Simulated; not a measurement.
## SiO₂ (model structure, started from the tetragonal ZrO2 type, P4₂/nmc, No. 137, 6 atoms in the cell): properties by level of theory

| level (code) | lattice parameter a (Å) | c axis length (Å) | enthalpy of formation (eV/atom) |
|---|---|---|---|
| PBE | 2.836 | 9.654 | -2.533 |
| PBEsol | 2.821 | 8.621 | -2.627 |
| PBE-D3(BJ) | 2.835 | 8.135 | -2.583 |

The program's density-functional and Hartree–Fock values are scalar-relativistic unless marked +SOC, with PAW data made under PBE.

Static lattice: no zero-point or thermal effects.

At all three levels the cell relaxed away from the ZrO2 type into separate layers stacked along c, with each Si bonded to four O. The c axis therefore mostly reflects the weakly bound gap between layers, which is why it varies far more with the functional than a does.

A model structure was made by putting elements into a prototype or built by hand; it is no filed structure, need not be a known phase, and can be a saddle point held by its symmetry.

The program is a code for electronic structure.
